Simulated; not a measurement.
A structure of wurtzite AlN strained to corundum In2O3 (strained as in a stack) off equilibrium:

```yaml
crystal:
  lattice:
    - [3.21913, 0.00000, 0.00000]
    - [-1.60957, 2.78785, 0.00000]
    - [0.00000, 0.00000, 4.94693]
  atoms:
    - { symbol: Al, position: [0.66667, 0.33333, 0.49723] }
    - { symbol: Al, position: [0.33333, 0.66667, 0.99723] }
    - { symbol: N, position: [0.66667, 0.33333, 0.87877] }
    - { symbol: N, position: [0.33333, 0.66667, 0.37877] }
```

Level of theory: PBE (plane waves to 420 eV, PAW). No spin–orbit coupling. Its k-point mesh 10×10×6, Fermi–Dirac width 0.01 eV.

Q: What forces act on the atoms (eV/Å, in the order given), and what is the pressure?

A: 
```csv
atom,Fx,Fy,Fz
Al1,0.000,0.000,-0.422
Al2,0.000,0.000,-0.422
N3,0.000,0.000,0.422
N4,0.000,0.000,0.422
```

Pressure: -7.34 GPa.
